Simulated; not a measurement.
The parent structure is La₂O₃ (space group P-3m1, No. 164; a = 3.940 Å, c = 6.188 Å).

Structures relaxed with PBE, spin-orbit coupling left out.

Base:

Simulated powder pattern, Cu Kα1, λ = 1.54056 Å (kinematic, ideal powder, no thermal factors, no anomalous dispersion; the 8 strongest lines at most, above 2 %, up to 2θ = 90°):

| 2θ (°) | I/Imax (%) | hkl |
|---|---|---|
| 26.09 | 29 | (100) |
| 28.83 | 28 | (002) |
| 29.88 | 100 | (011) |
| 39.27 | 27 | (012) |
| 46.03 | 34 | (110) |
| 51.74 | 28 | (103) |
| 55.23 | 27 | (112) |
| 55.85 | 18 | (201) |

Now apply this change: Ba takes the place of La on all its sites, then cell and atoms are relaxed.

How do the reflections move or split?


Simulated powder pattern, Cu Kα1, λ = 1.54056 Å (kinematic, ideal powder, no thermal factors, no anomalous dispersion; the 8 strongest lines at most, above 2 %, up to 2θ = 90°):

```
2θ (°)  I/Imax (%)    hkl
------  ----------  -----
23.81           30  (100)
27.38           26  (002)
27.52          100  (011)
36.60           29  (012)
41.88           37  (110)
48.48           28  (103)
50.76           29  (112)
50.85           19  (201)
```

The indices refer to each structure's own conventional cell; one index is shown for lines that coincide.

The magnetic state is the one reached from the starting moments; the real material's order can differ, and small cells can't hold many antiferromagnetic ones. Stability against distortions was not tested. As relaxed here, Ba2O3 is a hypothetical phase, not in the database extracts checked.
